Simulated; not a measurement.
Consider the formation energy of H_i in Ni (fcc, Fm-3m). Reaction: 32 Ni (fcc) + 1/2 H2 (gas) → cell A.

A: a supercell of 32 sites of Ni (fcc, Fm-3m) with H in a tetrahedral hole (4 Ni at 1.61 Å), not in the octahedral hole, which H prefers in Ni and where its formation energy is lower; spin state with PBE: parallel moments, net moment 19.4 μB a cell.

The program with PAW potentials; structures come from PBE relaxations, nuclei static, no net charge. The program runs with its PAW set soft_1. Other levels take these structures. The lattices are those relaxed with PBE, so at other levels the solids can be strained, which adds to the spread. Larger cells are relaxed from a start prepared with the learned potential CHGNet, on a coarser mesh till forces fall under 0.03 eV/Å, which some starts already meet. A dispersion term (D3(BJ), or D4 for r2SCAN) was computed beside these levels and is taken off wherever the name lacks it. Space groups of crystals are read within 0.01 Å. Spin states are those reached from the starting moments, not proven ground states. Mesh and cell size may move defect energies by 0.1 eV or more. Cell A has symmetry P-43m within 0.02 Å and got no random move, so less symmetric positions, which may lie lower, weren't tried.

Levels: PBE, PBE+D3(BJ), LDA, PBEsol, RPBE.

### Question
Do the levels agree on the sign?

### Answer
uphill: PBE (0.35), PBE+D3(BJ) (0.14), RPBE (0.59); downhill: LDA (-0.29); too close to call: PBEsol (0.02) (values in eV; within 0.05 eV of zero counts as too close to call). The levels shown span 0.88 eV, from LDA (-0.29) to RPBE (0.59). They disagree on the sign.
